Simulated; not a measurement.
Start of a relaxation of Al-slab on HfN(111), Hf-ended-slab (a run towards one local minimum of the spacing) (layers strained to one cell):

```xyz
37
Lattice="5.4954 0.0000 0.0000 -2.7477 4.7591 0.0000 0.0000 0.0000 35.2910" Properties=species:S:1:pos:R:3 pbc="T T T"
Hf     0.9159     1.5864     9.0000
Hf     0.9159     4.7591     9.0000
Hf    -1.8318     3.1727     9.0000
N     -0.9159     4.7591    10.3048
N      1.8318     3.1727    10.3048
N     -0.9159     1.5864    10.3048
Hf     0.0000     0.0000    11.6096
Hf     0.0000     3.1727    11.6096
Hf     2.7477     1.5864    11.6096
N      0.9159     1.5864    12.9144
N      0.9159     4.7591    12.9144
N     -1.8318     3.1727    12.9144
Hf    -0.9159     4.7591    14.2192
Hf     1.8318     3.1727    14.2192
Hf    -0.9159     1.5864    14.2192
N      0.0000     0.0000    15.5240
N      0.0000     3.1727    15.5240
N      2.7477     1.5864    15.5240
Hf     0.9159     1.5864    16.8288
Hf     0.9159     4.7591    16.8288
Hf    -1.8318     3.1727    16.8288
Al     1.3738     0.7932    19.3279
Al     0.0000     3.1727    19.3279
Al     4.1215     0.7932    19.3279
Al     2.7477     3.1727    19.3279
Al     1.3738     2.3796    21.6489
Al     0.0000     4.7591    21.6489
Al    -1.3738     2.3796    21.6489
Al    -2.7477     4.7591    21.6489
Al     2.7477     1.5864    23.9698
Al     1.3738     3.9659    23.9698
Al     0.0000     1.5864    23.9698
Al    -1.3738     3.9659    23.9698
Al     1.3738     0.7932    26.2908
Al     0.0000     3.1727    26.2908
Al     4.1215     0.7932    26.2908
Al     2.7477     3.1727    26.2908
```

Calculation: PBE+D3(BJ) (plane waves to 420 eV, PAW). Spin–orbit coupling is left out. Its k-point mesh 7×7×1, Fermi–Dirac width 0.05 eV. A dipole correction is on.

Held fixed: the whole cell; x and y of atoms 30, 31, 32, 33, 34, 35, 36, 37 are held; free forces relaxed under 0.02 eV/Å.

Problem. What does it relax into, and how much energy is released?

Solution. The energy falls by 0.595 eV, and the end has space group P3, which the start had and the run cannot lower; the largest move of an atom within the cell is 0.163 Å (Al25).

```xyz
37
Lattice="5.4954 0.0000 0.0000 -2.7477 4.7591 0.0000 0.0000 0.0000 35.2910" Properties=species:S:1:pos:R:3 pbc="T T T"
Hf     0.9162     1.5858     8.9816
Hf     0.9162     4.7597     8.9816
Hf    -1.8324     3.1728     8.9816
N     -0.9157     4.7588    10.2809
N      1.8314     3.1727    10.2809
N     -0.9157     1.5867    10.2809
Hf     0.0000     0.0000    11.5326
Hf     0.0000     3.1728    11.5342
Hf     2.7477     1.5864    11.5330
N      0.9142     1.5886    12.8926
N      0.9148     4.7566    12.8926
N     -1.8290     3.1730    12.8926
Hf    -0.9186     4.7640    14.2450
Hf     1.8374     3.1727    14.2450
Hf    -0.9188     1.5816    14.2450
N      0.0000     0.0000    15.5078
N      0.0000     3.1728    15.4621
N      2.7477     1.5864    15.5056
Hf     0.8973     1.6198    16.8040
Hf     0.8963     4.7263    16.8040
Hf    -1.7936     3.1722    16.8040
Al     1.4443     0.6476    19.3124
Al     0.0000     3.1728    19.1816
Al     4.2124     0.9270    19.3124
Al     2.5863     3.1846    19.3124
Al     1.3729     2.3877    21.6370
Al    -0.0066     4.7542    21.6370
Al    -1.3663     2.3763    21.6370
Al    -2.7477     4.7591    21.6334
Al     2.7477     1.5864    24.0155
Al     1.3738     3.9659    24.0198
Al     0.0000     1.5864    24.0198
Al    -1.3738     3.9659    24.0198
Al     1.3738     0.7932    26.4364
Al     0.0000     3.1728    26.4172
Al     4.1215     0.7932    26.4364
Al     2.7477     3.1728    26.4364
```
